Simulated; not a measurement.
The reference is MgTe in the zinc blende structure (space group F-43m, No. 216; a = 6.439 Å). Axes: x, y, z lie along the cube axes.

Calculations: PBEsol, no spin-orbit coupling.

The change: tensor shear ε_xy = +1.71 % (engineering shear γ = 0.0342); the atoms relax in the strained cell.

Q: Predict the stress tensor and what it implies for the stiffness.

A: Stress of the strained cell less that of the base (GPa, compression positive):
```
   0.00   -0.56    0.00
  -0.56    0.00    0.00
   0.00    0.00   -0.02
```

Then −Δσ/γ with γ = 2ε = 0.0342 gives secant stiffness values (nonlinear terms included at this strain): C66 ≈ 16 GPa.

No phonon test of stability was made.
